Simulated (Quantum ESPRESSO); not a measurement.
**Input and output of a self-consistent single point for TiB2 (P6mm, 3 atoms in the cell) (Quantum ESPRESSO)**

Method of the run: PBE, PseudoDojo stringent norm-conserving (PBE) pseudopotentials (plane waves; Quantum ESPRESSO).

The input file:

```fortran
&CONTROL
  calculation = 'scf',
  prefix = 'run',
  outdir = './tmp/',
  pseudo_dir = './',
  tprnfor = .true.,
  tstress = .true.,
/
&SYSTEM
  ibrav = 4,
  celldm(1) = 5.69724115,
  celldm(3) = 1.0660065371,
  nat = 3,
  ntyp = 2,
  ecutwfc = 85,
  occupations = 'smearing',
  smearing = 'fermi-dirac',
  degauss = 0.0073499,
/
&ELECTRONS
  conv_thr = 1.0e-11,
/
ATOMIC_SPECIES
Ti    47.8670  Ti.upf
B     10.8100  B.upf
ATOMIC_POSITIONS {crystal}
Ti    0.00000000    0.00000000    0.01555800
B     0.33333333    0.66666667    0.50000000
B     0.66666667    0.33333333    0.50000000
K_POINTS {automatic}
9 9 7  0 0 0
```

The program printed (abridged):

```
     G-vector sticks info
     --------------------
     sticks:   dense  smooth     PW     G-vecs:    dense   smooth      PW
     Sum         757     757    223                18095    18095    2929

     bravais-lattice index     =            4
     lattice parameter (alat)  =       5.6972  a.u.
     unit-cell volume          =     170.7200 (a.u.)^3
     number of atoms/cell      =            3
     number of atomic types    =            2
     number of electrons       =        18.00
     number of Kohn-Sham states=           13
     kinetic-energy cutoff     =      85.0000  Ry
     charge density cutoff     =     340.0000  Ry
     scf convergence threshold =      1.0E-11
     mixing beta               =       0.7000
     number of iterations used =            8  plain     mixing
     Exchange-correlation= PBE
                           (   1   4   3   4   0   0   0)

     crystal axes: (cart. coord. in units of alat)
               a(1) = (   1.000000   0.000000   0.000000 )
               a(2) = (  -0.500000   0.866025   0.000000 )
               a(3) = (   0.000000   0.000000   1.066007 )

     reciprocal axes: (cart. coord. in units 2 pi/alat)
               b(1) = (  1.000000  0.577350 -0.000000 )
               b(2) = (  0.000000  1.154701  0.000000 )
               b(3) = (  0.000000 -0.000000  0.938081 )

     ./Ti.upf
     Pseudo is Norm-conserving + core correction, Zval = 12.0
     Using radial grid of 1586 points,  6 beta functions with:

     ./B.upf
     Pseudo is Norm-conserving + core correction, Zval =  3.0
     Using radial grid of 1534 points,  4 beta functions with:

     atomic species   valence    mass     pseudopotential
     Ti               12.00    47.86700     Ti( 1.00)
     B                 3.00    10.81000     B ( 1.00)

     12 Sym. Ops. (no inversion) found

   Cartesian axes

     site n.     atom                  positions (alat units)
         1        Ti     tau(   1) = (   0.0000000   0.0000000   0.0165849  )
         2        B      tau(   2) = (  -0.0000000   0.5773503   0.5330033  )
         3        B      tau(   3) = (   0.5000000   0.2886751   0.5330033  )

     number of k points=    48  Fermi-Dirac smearing, width (Ry)=  0.0073
                       cart. coord. in units 2pi/alat
        k(    1) = (   0.0000000   0.0000000   0.0000000), wk =   0.0035273
        k(    2) = (   0.0000000   0.0000000   0.1340115), wk =   0.0070547
        k(    3) = (   0.0000000   0.0000000   0.2680230), wk =   0.0070547
   [... 45 lines left out ...]

     Dense  grid:    18095 G-vectors     FFT dimensions: (  36,  36,  36)

     Initial potential from superposition of free atoms

     starting charge      17.9979, renormalised to      18.0000

     Self-consistent Calculation

     iteration #  1     ecut=    85.00 Ry     beta= 0.70
     Davidson diagonalization with overlap
     ethr =  1.00E-02,  avg # of iterations =  2.0

     total energy              =    -130.48123085 Ry
     estimated scf accuracy    <       0.44500706 Ry

     iteration #  2     ecut=    85.00 Ry     beta= 0.70
     Davidson diagonalization with overlap
     ethr =  2.47E-03,  avg # of iterations =  4.5

     total energy              =    -130.39354991 Ry
     estimated scf accuracy    <       1.47476864 Ry

     iteration #  3     ecut=    85.00 Ry     beta= 0.70
     Davidson diagonalization with overlap
     ethr =  2.47E-03,  avg # of iterations =  3.1

     total energy              =    -130.70673336 Ry
     estimated scf accuracy    <       0.01703885 Ry

   [... 8 blocks of this kind left out ...]

     iteration # 12     ecut=    85.00 Ry     beta= 0.70
     Davidson diagonalization with overlap
     ethr =  1.35E-13,  avg # of iterations =  5.3

     total energy              =    -130.70828428 Ry
     estimated scf accuracy    <          4.5E-11 Ry

     iteration # 13     ecut=    85.00 Ry     beta= 0.70
     Davidson diagonalization with overlap
     ethr =  1.35E-13,  avg # of iterations =  2.1

     End of self-consistent calculation

          k = 0.0000 0.0000 0.0000 (  2255 PWs)   bands (ev):

   -41.4927 -17.8608 -17.5384 -17.5384   1.8103  12.7551  12.7551  12.8461
    13.4820  17.3390  17.3390  19.1390  19.1390

          k = 0.0000 0.0000 0.1340 (  2244 PWs)   bands (ev):

   -41.4897 -17.9012 -17.5352 -17.5352   2.0822  11.2540  12.9705  12.9705
    14.8103  16.7403  16.7403  18.6756  18.6756

   [... 46 blocks of this kind left out ...]

     the Fermi energy is    15.4353 ev

!    total energy              =    -130.70828428 Ry
     estimated scf accuracy    <          4.9E-12 Ry
     smearing contrib. (-TS)   =      -0.00093529 Ry
     internal energy E=F+TS    =    -130.70734899 Ry

     The total energy is F=E-TS. E is the sum of the following terms:
     one-electron contribution =     -29.08431469 Ry
     hartree contribution      =      24.06586445 Ry
     xc contribution           =     -22.61879807 Ry
     ewald contribution        =    -103.07010068 Ry

     convergence has been achieved in  13 iterations

     Forces acting on atoms (cartesian axes, Ry/au):

     atom    1 type  1   force =    -0.00000000   -0.00000000   -0.02934862
     atom    2 type  2   force =     0.00000000   -0.00000000    0.01467431
     atom    3 type  2   force =    -0.00000000   -0.00000000    0.01467431

     Total force =     0.035945     Total SCF correction =     0.000000

          total   stress  (Ry/bohr**3)                   (kbar)     P=       42.02
   0.00033733   0.00000000   0.00000000           49.62        0.00        0.00
   0.00000000   0.00033733  -0.00000000            0.00       49.62       -0.00
   0.00000000   0.00000000   0.00018235            0.00        0.00       26.82

   JOB DONE.
```

The run converged in 13 iterations.

The starting cell has typed, rounded lattice constants, without a prior relaxation at this level. Its lattice was rescaled by up to half a per cent. One atom was moved a little off its site on purpose. Spin polarisation is off. With a pressure of about 4 GPa the cell is away from its equilibrium volume at this level.
